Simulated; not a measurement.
**Energy of SiC in a hypothetical WC-type structure (space group No. 187) less that of 6H-SiC (space group No. 186), by level of theory**

No measured value is used here.

```json
[
 {"level (code)": "PBE", "value (meV/atom)": "1306"},
 {"level (code)": "PBE-D3(BJ)", "value (meV/atom)": "1260"},
 {"level (code)": "r²SCAN", "value (meV/atom)": "1473"}
]
```

Each level is taken at its own relaxed cell. The program's density-functional and Hartree–Fock values are scalar-relativistic unless marked +SOC, with PAW data made under PBE.

The program is a first-principles code.
